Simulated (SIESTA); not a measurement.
Worked example: relaxation of cell and atoms of LiAsF6 (R-3, 8 atoms in the cell) in SIESTA.

Method of the run: GGA PBEsol, numerical atomic orbitals DZP, PseudoDojo PBEsol standard norm-conserving potentials (rewritten from UPF to PSML) (SIESTA).

```
LiAsF6
1.0
    2.47442     1.42860     4.37938
   -2.47442     1.42860     4.37938
    0.00000    -2.85721     4.37938
Li As F
1 1 6
Direct
  0.50000   0.50000   0.50000
  0.00000   0.00000   0.00000
  0.88810   0.64998   0.22923
  0.11190   0.35002   0.77077
  0.22923   0.88810   0.64998
  0.77077   0.11190   0.35002
  0.64998   0.22923   0.88810
  0.35002   0.77077   0.11190
```

Reference input (self-consistent single point, DFT, GGA PBEsol, numerical atomic orbitals DZP, PseudoDojo PBEsol standard norm-conserving potentials (rewritten from UPF to PSML)): XC.functional = GGA; XC.authors = PBEsol; potentials = PseudoDojo PBEsol standard; PAO.BasisSize = DZP; PAO.EnergyShift = 0.01 Ry; MeshCutoff = 400 Ry; kgrid.MonkhorstPack = 4 4 4; OccupationFunction = FD; ElectronicTemperature = 10 K; PAO.Polarization.NonPerturbative = true; MaxSCFIterations = 150; SCF.Mixer.Method = Broyden. This run's input differs from it in these lines:

```diff
@@ -49,2 +49,7 @@
 Diag.ParallelOverK           true
+MD.TypeOfRun                 FIRE
+MD.Steps                     40
+MD.MaxForceTol               0.02 eV/Ang
+MD.VariableCell              true
+MD.MaxStressTol              0.05 GPa
 WriteForces                  true
```

Log, with long lists cut:

```
        iscf     Eharris(eV)        E_KS(eV)     FreeEng(eV)     dDmax    Ef(eV) dHmax(eV)
   scf:    1    -7067.479032    -7081.705869    -7081.705869  1.654499 -6.721925 15.160345
   scf:    2    -7087.206389    -7084.677161    -7084.677161  0.092259 -6.662454  9.333181
   scf:    3    -7086.704615    -7086.198474    -7086.198474  0.172835 -6.657100  0.708664
   scf:    4    -7086.243400    -7086.248726    -7086.248726  0.035996 -6.827451  0.834010
   scf:    5    -7086.162628    -7086.228075    -7086.228075  0.040682 -6.903612  0.949632
   scf:    6    -7086.274037    -7086.260410    -7086.260410  0.022570 -7.019239  0.004956
   scf:    7    -7086.260418    -7086.260414    -7086.260414  0.000227 -7.022722  0.005122
   scf:    8    -7086.260418    -7086.260416    -7086.260416  0.000122 -7.021262  0.005274
   scf:    9    -7086.260418    -7086.260417    -7086.260417  0.000145 -7.020473  0.001503
   scf:   10    -7086.260417    -7086.260417    -7086.260417  0.000026 -7.020091  0.000997
SCF Convergence by DM+H criterion
max |DM_out - DM_in|         :     0.0000262568
max |H_out - H_in|      (eV) :     0.0009968139
SCF cycle converged after 10 iterations

Using DM_out to compute the final energy and forces

siesta: E_KS(eV) =            -7086.2604

siesta: E_KS - E_eggbox =     -7086.2604

siesta: Atomic forces (eV/Ang):
     1   -0.000000    0.000000   -0.000000
   [... lines left out ...]
siesta: Pressure (static):         31.82263573  kBar
siesta: Pressure (total):         31.82263573  kBar
No target stress found, assuming hydrostatic MD.TargetPressure.
Target stress (kBar)
outcell: Cell volume (Ang**3)        :     85.6259
        iscf     Eharris(eV)        E_KS(eV)     FreeEng(eV)     dDmax    Ef(eV) dHmax(eV)
siesta: Pressure (static):          0.47955213  kBar
siesta: Pressure (total):          0.47955213  kBar
outcell: Cell volume (Ang**3)        :     85.6259
siesta: FreeEng =     -7086.465216
   [... lines left out ...]
siesta:      7   -0.007984   -0.024743   -0.003878
siesta:      8    0.007996    0.024743    0.003890
siesta: ----------------------------------------
siesta:    Tot    0.000001   -0.000000    0.000002

siesta: Stress tensor (static) (eV/Ang**3):
siesta:     0.001003    0.000000   -0.000000
siesta:    -0.000000    0.001003    0.000000
siesta:    -0.000000    0.000000   -0.002904

siesta: Constrained stress tensor (static) (eV/Ang**3):
siesta:     0.001003    0.000000   -0.000000
siesta:     0.000000    0.001003    0.000000
siesta:    -0.000000    0.000000   -0.002904

siesta: Cell volume =         85.625921 Ang**3

siesta: Pressure (static):
siesta:                Solid            Molecule  Units
siesta:           0.00000326         -0.00000225  Ry/Bohr**3
siesta:           0.00029931         -0.00020668  eV/Ang**3
siesta:           0.47955213         -0.33113064  kBar
```

The relaxation ended unconverged. 

The starting cell comes from a database of computed structures (which also holds hypothetical and non-ambient phases and stackings), without a prior relaxation at this level. Its lattice was rescaled by a random factor within 2.5 % of one. Values carry the incompleteness of an atom-centred basis.

Cost on one core of a shared machine: roughly 8 min.
